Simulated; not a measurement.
**Ru: response to strain**

The reference is Ru in the hcp (Mg type) structure (space group P6_3/mmc, No. 194; a = 2.7218 Å, c = 4.2939 Å; relaxed with 0.1 eV smearing). Axes: x lies along a and z along c of the hexagonal cell.

Strains are applied to the cell and any free atomic positions relax; under biaxial strain the out-of-plane vector relaxes too; under stress the whole cell relaxes.

Method: PBE, spin-orbit coupling left out, earlier PAW set.

Notes on the quantities. pressure: mean of the normal stresses, compression positive.

| variant | pressure | shortest interatomic distance | space group |
|---|---|---|---|
| base | 0.0 GPa | 266.1 pm | P6_3/mmc (No. 194) |
| biaxial strain −2.62 %, plane normal [001], relaxed out of plane | 13.4 GPa | 265.0 pm | P6_3/mmc (No. 194) |
| biaxial strain −1.87 %, plane normal [001], relaxed out of plane | 9.1 GPa | 266.1 pm | P6_3/mmc (No. 194) |
| biaxial strain −0.55 %, plane normal [001], relaxed out of plane | 2.5 GPa | 266.1 pm | P6_3/mmc (No. 194) |
| biaxial strain −0.36 %, plane normal [001], relaxed out of plane | … | 266.1 pm | P6_3/mmc (No. 194) |
| biaxial strain +0.54 %, plane normal [001], relaxed out of plane | -2.3 GPa | 266.1 pm | P6_3/mmc (No. 194) |
| isotropic strain −0.73 % | 7.2 GPa | 264.1 pm | P6_3/mmc (No. 194) |
| uniaxial strain ε_xx = +5.47 % | -13.6 GPa | 267.0 pm | Cmcm (No. 63) |
| uniaxial strain ε_yy = +1.08 % | -3.2 GPa | 266.4 pm | Cmcm (No. 63) |
| uniaxial stress, 1 GPa tension along z | – | 266.3 pm | P6_3/mmc (No. 194) |

Question: Some entries are withheld; estimate them.

Answer: 
- biaxial strain −0.36 %, plane normal [001], relaxed out of plane, pressure: 1.6 GPa

Beyond what the load breaks, stability against distortions was not tested. The final runs are not spin-polarised.
